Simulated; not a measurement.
Consider PbI2 in the CdI2 type structure (space group P-3m1, No. 164; a = 4.5599 Å, c = 7.0539 Å).

Levels (PAW): r2SCAN+rVV10 (500 eV, no spin-orbit coupling); HSE06+SOC (420 eV, spin-orbit coupling included).

The geometry is relaxed with r2SCAN+rVV10.

r2SCAN+rVV10 band gap: 2.58 eV

What does HSE06+SOC give at this geometry for the band gap?

The band gap decreases by 0.54 eV (2.58 eV → 2.04 eV).

Single points use the geometry relaxed with r2SCAN+rVV10. HSE06 gaps are upper bounds (no full band path). Differences between runs with and without spin-orbit coupling are approximate. With I and Pb present, leaving out spin-orbit coupling can change the band edges. No phonon test of stability was made.
